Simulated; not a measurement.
# B interstitial (fcc Al host)

Computed with PBE, PAW (plane waves to 420 eV). Details: 108-site cell; 4×4×4 shifted k-points; start: void with 4Al nearest; energies good to tenths of an eV; the relaxation kept the symmetry of the starting site.

Neighbours after relaxation, in Å: of the B atom: Al 2.05, Al 2.05, Al 2.05, Al 2.05.

Formation energies E_f are those of the neutral cell. Chemical conditions: host crystal and elements as references (Δμ(B) = 0.00 eV; B taken from its element, since no compound that bounds it was computed at this level; only phases computed here count, gases as isolated molecules at 0 K). Reference phases: B: alpha boron.

The name describes the start; the neighbours show where the atoms ended.

```json
[
 {"charge": "0", "moment (μB)": "not spin-polarised", "point group": "Td", "largest move off a lattice site (Å)": "0.30", "E_f, host crystal and elements as references (eV)": "2.49"}
]
```

Point groups are those of the whole cell at tolerances of 0.03 and 0.1 Å ("near" where only the looser one holds); none is given for unsettled states.

Not the lowest form: the same atoms on another site or from another start ended lower, by 1.20 eV at charge 0.
